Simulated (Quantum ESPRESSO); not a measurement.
Pressure against volume in zinc-blende BeSe (space group 216) (Quantum ESPRESSO, PBE)

```
CELL_PARAMETERS angstrom
      0.00000     2.52430     2.52430
      2.52430     0.00000     2.52430
      2.52430     2.52430     0.00000
ATOMIC_POSITIONS crystal
  Be 0.00000 0.00000 0.00000
  Se 0.75000 0.75000 0.75000
```

Method of the run: PBE, PSlibrary PAW (PBE) pseudopotentials (plane waves; Quantum ESPRESSO). Settings: ecutwfc = 52 Ry; ecutrho = 312 Ry; occupations = smearing; smearing = fermi-dirac; degauss = 0.000734986 Ry; potentials = {Be: Be.pbe-n-kjpaw_psl.1.0.0.UPF, Se: Se.pbe-n-kjpaw_psl.1.0.0.UPF}; K_POINTS = automatic 11 11 11 0 0 0; conv_thr = 1e-10 Ry. The cell above is the first row's. The rows scale it uniformly. In all rows fractional positions and the k mesh are held.

```
V (Å^3/atom)  P (GPa)
------------  -------
16.085              ?
16.435           4.57
16.784           2.69
17.134           0.99
17.484          -0.55
17.834          -1.95
18.183          -3.21
18.533          -4.36
18.883          -5.39
```

Using a cubic, estimate the missing P at V = 16.085 from the other rows, showing the fit.

With u = V - 17.7, the rows have u = -1.2650, -0.9160, -0.5660, -0.2160, 0.1340, 0.4830, 0.8330, 1.1830. Least squares gives P = -1.432 - 3.9435·u + 0.5658·u² - 0.0524·u³. Residuals (row less fit): 0.002, -0.005, -0.001, 0.003, 0.000, 0.001, -0.005, 0.002; standard error 0.004 (degrees of freedom: 4). The fitted pressure is zero at V0 = 17.35, where dP/dV = -4.353, so B0 = -V0·dP/dV = 75.5 GPa. At the withheld row, u = -1.6150, so P = -1.432 - 3.9435 × (-1.6150) + 0.5658 × (-1.6150)² - 0.0524 × (-1.6150)³ = 6.633 GPa. The calculation gives 6.65 GPa, 0.017 GPa above the prediction (0.1 % of the range of P in the table). The row lies outside the fitted rows, so this is an extrapolation. From the scatter of the fitted rows alone, a prediction at this place has a standard error of 0.012 GPa, so the miss is 1.5 times that.

Carrying the step between the two nearest rows on in a straight line would have given 6.46, off by 0.19; series whose last step already gives the withheld value aren't shown. The scan was laid around a cell of about the measured size, scaled by a guess for this functional. The runs keep the symmetry of the cell, so they don't test it for distortions. Cutoffs and mesh are single choices, not tested for convergence of this quantity. Series with a scatter that would blur these digits, or in which a gap closes, are not shown.
